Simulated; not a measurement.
# The (111) surface of cubic ZrO2 (a high-symmetry phase, unstable at 0 K and held by its symmetry) in its 1x1 cell (cut with top plane Zr, bottom plane Zr), relaxed from an ideal cut (the real face may reconstruct), outermost plane spacing 0.74 Å in the ideal cut (one of several cuts of this face), with 1 Zr a cell over the bulk's ratio

The numbers are results of PBE (plane waves to 420 eV, PAW), not measurements.

Set-up: 13 atoms, O8Zr5, 11.8 Å thick at the start; mesh 8x8x1; 0.025 eV smearing; dipole correction on; all atoms relaxed; start symmetry kept, larger cells not searched; no spin (no spin-polarised run to compare, though such a face may carry moments), no spin-orbit, no U. The slab shows no gap over 0.04 eV on its mesh.

The ionisation potential (bulk valence edge below the top vacuum level) is 8.09 eV, the energy released by relaxation is 0.25 eV and the cost is very roughly 80 core-seconds.
